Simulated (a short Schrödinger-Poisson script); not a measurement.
System: symmetric double-gate stack, SiO2 on p-type Si(111), at 400 K.

| layer | material | thickness (nm) | Na (cm⁻³) |
|---|---|---|---|
| 1 | SiO2 | 2.2 | - |
| 2 | Si | 5 | 4e15 |
| 3 | SiO2 | 2.2 | - |

Constants are typed, rounded textbook-type inputs, not results; the design itself was drawn at random and stands for no fabricated device. SiO2: permittivity 3.9, conduction-band edge (eV) 3.15, gap (eV) 9, electron mass (mₑ) 0.5. Si: permittivity 11.7, conduction-band edge (eV) 0, gap (eV) 1.124, Nv at 300 K (cm⁻³) 3.1e19.

Channel valleys (confinement mass, in-plane density-of-states mass, number): Δ6 0.258, 0.358, 6. At the gates, both at one voltage, the conduction-band edge of layer 1 lies 3.48 eV − eVg above the Fermi level of the channel. Gaps are held at their typed values at every temperature. Mesh 0.03 nm at interfaces.

Solved with a short Schrödinger-Poisson script written for these runs: 1D Poisson equation in equilibrium, electrons classical, Fermi-Dirac, parabolic valleys, classical holes, full ionisation, no traps, pinning or gate leakage.

The same stack at other levels of the model or other numerical settings:

```json
[
 {"run": "base", "sheet density of all electrons at Vg = 1.8 V (cm⁻²)": "2.64e13", "sheet density of all electrons at Vg = 0.6 V (cm⁻²)": "5.56e12", "capacitance of both gates at Vg = 1.8 V (μF/cm²)": "2.87", "gate voltage at 1e11 electrons/cm² (V)": "0.16", "rough cost against the base": "about 1"},
 {"run": "electrons treated as classical, Boltzmann", "sheet density of all electrons at Vg = 1.8 V (cm⁻²)": "?", "sheet density of all electrons at Vg = 0.6 V (cm⁻²)": "5.63e12", "capacitance of both gates at Vg = 1.8 V (μF/cm²)": "?", "gate voltage at 1e11 electrons/cm² (V)": "0.16", "rough cost against the base": "0.4"},
 {"run": "electrons treated as quantum, Hartree", "sheet density of all electrons at Vg = 1.8 V (cm⁻²)": "?", "sheet density of all electrons at Vg = 0.6 V (cm⁻²)": "4.44e12", "capacitance of both gates at Vg = 1.8 V (μF/cm²)": "2.56", "gate voltage at 1e11 electrons/cm² (V)": "0.20", "rough cost against the base": "5"},
 {"run": "mesh six times as coarse", "sheet density of all electrons at Vg = 1.8 V (cm⁻²)": "2.61e13", "sheet density of all electrons at Vg = 0.6 V (cm⁻²)": "5.50e12", "capacitance of both gates at Vg = 1.8 V (μF/cm²)": "2.84", "gate voltage at 1e11 electrons/cm² (V)": "0.16", "rough cost against the base": "0.5"}
]
```

Task: Some entries are withheld; supply them.

Result: 
- electrons treated as classical, Boltzmann, capacitance of both gates at Vg = 1.8 V (μF/cm²): 2.99
- electrons treated as quantum, Hartree, sheet density of all electrons at Vg = 1.8 V (cm⁻²): 2.30e13
- electrons treated as classical, Boltzmann, sheet density of all electrons at Vg = 1.8 V (cm⁻²): 2.72e13

The classical rows ignore confinement, and Boltzmann statistics overrate the density once the band edge passes the Fermi level.
